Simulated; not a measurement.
A 120-atom cell of Si on the Al site (broken-bond start) in corundum, charge 0, off equilibrium (a step of a relaxation). All values below come from PBE, PAW (plane waves to 420 eV). 2×2×2 Γ-centred k-points, spin-polarised from a moment of 1 μB. The relaxation began from the geometry relaxed at the charge before, with small random moves. Other starts of this defect can end lower.

```
120
Lattice="9.618 0.000 0.000 -4.809 8.329 0.000 0.000 0.000 13.125" Properties=species:S:1:pos:R:3 pbc="T T T"
Si     0.002    -0.001     1.787
Al     0.004    -0.002     4.591
Al     0.000    -0.003     8.500
Al     0.001    -0.004    11.175
Al    -0.015     2.793     0.224
Al    -0.007     2.792     4.146
Al     0.001     2.772     6.813
Al     0.005     2.776    10.675
Al     2.417     1.371     2.464
Al     2.405     1.380     6.312
Al     2.407     1.387     8.987
Al     2.426     1.390    12.853
O     -0.795     1.339     3.358
O     -1.666     2.885     9.840
O     -0.737     1.502    12.023
O     -1.481     2.800     5.499
O      1.563     0.018     3.363
O      0.739     1.272     9.841
O      0.733     1.500     5.477
O     -0.735     4.053    12.017
O      1.670     0.110     7.661
O      0.922     1.375     1.052
O      1.476     2.773    12.020
O      0.738     4.051     5.473
O      3.146     0.108     1.085
O      1.669     2.662     7.657
O      3.338    -0.005     9.836
O      1.667     2.885     3.277
O      3.880     1.387     7.657
O      3.131     2.647     1.090
Al    -2.407     4.171     1.942
Al    -2.409     4.164     4.627
Al    -2.402     4.160     8.494
Al    -2.403     4.163    11.169
Al    -2.376     6.941     0.218
Al    -2.385     6.932     4.146
Al    -2.405     6.939     6.814
Al    -2.403     6.935    10.668
Al     0.004     5.549     2.439
Al     0.001     5.551     6.321
Al     0.003     5.549     8.992
Al     0.002     5.548    12.868
O     -3.139     5.441     3.279
O     -4.071     7.049     9.838
O     -3.144     5.664    12.016
O     -3.872     6.941     5.476
O     -0.938     4.174     3.281
O     -1.665     5.436     9.838
O     -1.667     5.660     5.475
O     -3.133     8.214    12.021
O     -0.731     4.274     7.663
O     -1.470     5.553     1.081
O     -0.926     6.934    12.015
O     -1.643     8.207     5.498
O      0.732     4.277     1.084
O     -0.736     6.820     7.661
O      0.934     4.162     9.839
O     -0.720     7.049     3.285
O      1.472     5.552     7.663
O      0.740     6.823     1.084
Al     4.819    -0.004     1.947
Al     4.813     0.000     4.630
Al     4.809    -0.004     8.492
Al     4.814    -0.005    11.164
Al     4.809     2.773     0.248
Al     4.808     2.775     4.133
Al     4.809     2.773     6.809
Al     4.810     2.773    10.681
Al     7.218     1.405     2.466
Al     7.218     1.386     6.313
Al     7.213     1.386     8.987
Al     7.201     1.399    12.855
O      4.091     1.272     3.284
O      3.143     2.884     9.839
O      4.083     1.497    12.020
O      3.335     2.768     5.470
O      6.286    -0.003     3.280
O      5.546     1.273     9.837
O      5.550     1.500     5.471
O      4.071     4.039    12.023
O      6.478     0.108     7.657
O      5.756     1.384     1.093
O      6.276     2.781    12.022
O      5.540     4.050     5.471
O      7.966     0.105     1.055
O      6.475     2.659     7.658
O      8.147    -0.003     9.839
O      6.466     2.904     3.282
O      8.687     1.387     7.662
O      7.948     2.663     1.084
Al     2.398     4.153     1.941
Al     2.405     4.156     4.625
Al     2.407     4.162     8.496
Al     2.405     4.159    11.171
Al     2.393     6.916     0.220
Al     2.393     6.925     4.147
Al     2.407     6.936     6.813
Al     2.409     6.939    10.674
Al     4.791     5.548     2.461
Al     4.808     5.554     6.311
Al     4.811     5.548     8.987
Al     4.807     5.531    12.858
O      1.663     5.426     3.282
O      0.740     7.051     9.837
O      1.666     5.661    12.019
O      0.929     6.938     5.475
O      3.871     4.146     3.282
O      3.143     5.435     9.840
O      3.122     5.642     5.500
O      1.670     8.217    12.017
O      4.076     4.271     7.659
O      3.336     5.544     1.081
O      3.875     6.932    12.022
O      3.145     8.209     5.478
O      5.543     4.287     1.088
O      4.073     6.824     7.662
O      5.742     4.160     9.838
O      4.046     6.966     3.363
O      6.284     5.548     7.657
O      5.542     6.840     1.048
```

**Question.** Which atoms (counted from 1) feel the largest forces, and how much energy is released by the end of this relaxation?

**Answer.** 
```
atom     Fx     Fy     Fz  size (eV/Å)
----  -----  -----  -----  -----------
Al2   -0.03  -0.02  -0.38         0.39
Si1   -0.03  -0.02  -0.19         0.19
```
Relaxation lowers the energy by 0.044 eV.
